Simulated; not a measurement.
Start from In$_{2}$HgTe$_{4}$ (space group I-4, No. 82; a = 6.231 Å, c = 12.405 Å). Axes: x, y, z lie along a, b, c of the conventional cell.

Calculations: PBEsol (PAW, no spin-orbit coupling).

For the base:

| Quantity | Result |
|---|---|
| Pressure | 0.00 GPa |
| Band gap | 0.50 eV |
| Electron mass | 0.096 mₑ along c, 0.047 mₑ across (at Γ) |

It is then changed as follows: uniaxial strain ε_zz = −0.75 %, all other strain components held at zero; the atoms relax in the strained cell.

Question: What happens to the pressure, band gap and electron mass?

Answer: The pressure (mean of the normal stresses, compression positive) goes from zero to 0.20 GPa; the band gap is still 0.50 eV; the electron mass changes from 0.096 mₑ along c, 0.047 mₑ across (at Γ) to 0.099 mₑ along z, 0.047 mₑ across (at Γ).

With Hg and Te present, leaving out spin-orbit coupling can change the band edges. Effective masses come from finite differences of ±0.01 Å⁻¹. No phonon test of stability was made.
